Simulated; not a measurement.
A 16-atom cell of (Zr,W)N started in the rock salt structure, site fractions Zr 0.500, W 0.500, short-range order -0.17 in the first shell of the mixed sites (0 is random, a negative value favours unlike neighbours), space group Imma at the end, an ordered arrangement that its symmetry holds. The mixed sublattice has 8 sites.

The mixing enthalpy is taken against the end members in the rock salt type (which need not be the stable form of WN), relaxed in the same cell and mesh, with WN held in the symmetric form, which may not be a minimum.

Method: PBE (plane waves to 420 eV, PAW). Spin–orbit coupling is left out; with elements this heavy it can move edges by tenths of an eV. Its k-point mesh 5×5×5, Fermi–Dirac width 0.05 eV.

```json
[
 {"cell": "ZrN", "energy at zero smearing (eV)": "-36570.454"},
 {"cell": "WN", "energy at zero smearing (eV)": "-86145.265"},
 {"cell": "WZrN2", "energy at zero smearing (eV)": "-61358.748"}
]
```

**Question.** Work out the mixing enthalpy per mixed site and the interaction parameter Ω of a regular solution.

**Answer.** With x = 4/8 of the second end member, ΔH = [-61358.748 − 4/8 × (-36570.454) − 4/8 × (-86145.265)] / 8 = -111 meV against the separate end members. Ω = ΔH / x(1 − x) = -444 meV.
